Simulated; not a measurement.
Start of a relaxation of (Al,La)N alloy cell Al15LaN16 (wurtzite start), prepared with a machine-learned potential:

```
CELL_PARAMETERS angstrom
      6.37304     0.00000     0.00000
      0.00000    11.04012     0.00015
      0.00000     0.00014    10.16471
ATOMIC_POSITIONS crystal
  Al 0.00115 0.16214 0.99814
  Al 0.99293 0.15939 0.49670
  Al 0.49885 0.16214 0.99814
  Al 0.50707 0.15939 0.49670
  Al 0.25000 0.41558 0.00132
  La 0.25000 0.42214 0.49453
  Al 0.00277 0.67252 0.99116
  Al 0.00034 0.67793 0.50877
  Al 0.75000 0.41000 0.99155
  Al 0.75000 0.40523 0.50795
  Al 0.49723 0.67252 0.99116
  Al 0.49966 0.67793 0.50877
  Al 0.25000 0.91833 0.99824
  Al 0.25000 0.91789 0.49708
  Al 0.75000 0.91818 0.99727
  Al 0.75000 0.91730 0.49898
  Al 0.25000 0.08222 0.24907
  Al 0.25000 0.08272 0.74701
  Al 0.75000 0.08103 0.24727
  Al 0.75000 0.08284 0.74856
  Al 0.50467 0.32029 0.24102
  Al 0.49876 0.32853 0.75944
  Al 0.25000 0.60012 0.23865
  Al 0.25000 0.58464 0.76068
  Al 0.99533 0.32029 0.24102
  Al 0.00124 0.32853 0.75944
  La 0.75000 0.57858 0.25008
  Al 0.75000 0.58216 0.74631
  Al 0.49523 0.84179 0.24607
  Al 0.49898 0.83743 0.74891
  Al 0.00477 0.84179 0.24607
  Al 0.00102 0.83743 0.74891
  N  0.00244 0.15732 0.18543
  N  0.99985 0.16530 0.68799
  N  0.49756 0.15732 0.18543
  N  0.50015 0.16530 0.68799
  N  0.25000 0.41778 0.19657
  N  0.25000 0.41601 0.72294
  N  0.02316 0.68659 0.17356
  N  0.00507 0.66927 0.69798
  N  0.75000 0.38592 0.17215
  N  0.75000 0.40986 0.69970
  N  0.47684 0.68659 0.17356
  N  0.49493 0.66927 0.69798
  N  0.25000 0.92277 0.18707
  N  0.25000 0.91776 0.68590
  N  0.75000 0.91810 0.18615
  N  0.75000 0.91717 0.68834
  N  0.25000 0.08296 0.43895
  N  0.25000 0.08220 0.93517
  N  0.75000 0.07692 0.43673
  N  0.75000 0.08318 0.93664
  N  0.53100 0.31687 0.42763
  N  0.49691 0.32817 0.94472
  N  0.25000 0.61981 0.42674
  N  0.25000 0.58360 0.94512
  N  0.96900 0.31687 0.42763
  N  0.00309 0.32817 0.94472
  N  0.75000 0.58111 0.48147
  N  0.75000 0.58246 0.94027
  N  0.50368 0.83924 0.43819
  N  0.50009 0.83893 0.93506
  N  0.99632 0.83924 0.43819
  N  0.99991 0.83893 0.93506
```

All values below come from PBE (plane waves to 420 eV, PAW). Spin–orbit coupling is left out. Its k-point mesh 3×2×2, Fermi–Dirac width 0.01 eV.

Held fixed: nothing of the cell; free forces relaxed under 0.03 eV/Å.

Q: What does it relax into, and how much energy is released?

A: The energy falls by 0.089 eV, and the end has space group Pm, which the start had and the run cannot lower.

```
CELL_PARAMETERS angstrom
      6.35390     0.00000     0.00000
      0.00000    11.06508     0.00684
      0.00000     0.00630    10.20986
ATOMIC_POSITIONS crystal
  Al 0.00086 0.16207 0.99844
  Al 0.99361 0.16052 0.49626
  Al 0.49914 0.16207 0.99844
  Al 0.50639 0.16052 0.49626
  Al 0.25000 0.41612 0.99734
  La 0.25000 0.42471 0.49458
  Al 0.00112 0.67203 0.99142
  Al 0.00205 0.67919 0.50934
  Al 0.75000 0.40928 0.99107
  Al 0.75000 0.40491 0.51033
  Al 0.49888 0.67203 0.99142
  Al 0.49795 0.67919 0.50934
  Al 0.25000 0.91777 0.99855
  Al 0.25000 0.91819 0.49709
  Al 0.75000 0.91787 0.99718
  Al 0.75000 0.91819 0.49911
  Al 0.25000 0.08137 0.24905
  Al 0.25000 0.08276 0.74655
  Al 0.75000 0.08077 0.24766
  Al 0.75000 0.08304 0.74783
  Al 0.50431 0.31999 0.24018
  Al 0.49842 0.32812 0.75963
  Al 0.25000 0.60073 0.23665
  Al 0.25000 0.58509 0.76226
  Al 0.99569 0.31999 0.24018
  Al 0.00158 0.32812 0.75963
  La 0.75000 0.57546 0.25455
  Al 0.75000 0.58221 0.74102
  Al 0.49627 0.84067 0.24624
  Al 0.49864 0.83724 0.74949
  Al 0.00373 0.84067 0.24624
  Al 0.00136 0.83724 0.74949
  N  0.00352 0.15735 0.18626
  N  0.00040 0.16623 0.68735
  N  0.49648 0.15735 0.18626
  N  0.49960 0.16623 0.68735
  N  0.25000 0.41948 0.19590
  N  0.25000 0.41698 0.72358
  N  0.02059 0.68593 0.17359
  N  0.00730 0.66973 0.69733
  N  0.75000 0.38472 0.17083
  N  0.75000 0.40903 0.69895
  N  0.47941 0.68593 0.17359
  N  0.49270 0.66973 0.69733
  N  0.25000 0.92199 0.18848
  N  0.25000 0.91795 0.68624
  N  0.75000 0.91795 0.18680
  N  0.75000 0.91725 0.68836
  N  0.25000 0.08349 0.43903
  N  0.25000 0.08183 0.93564
  N  0.75000 0.07736 0.43744
  N  0.75000 0.08284 0.93684
  N  0.53281 0.31765 0.42631
  N  0.49721 0.32742 0.94426
  N  0.25000 0.62238 0.42352
  N  0.25000 0.58435 0.94575
  N  0.96719 0.31765 0.42631
  N  0.00279 0.32742 0.94426
  N  0.75000 0.58097 0.48726
  N  0.75000 0.58142 0.93949
  N  0.50471 0.83869 0.43860
  N  0.50009 0.83794 0.93581
  N  0.99529 0.83869 0.43860
  N  0.99991 0.83794 0.93581
```
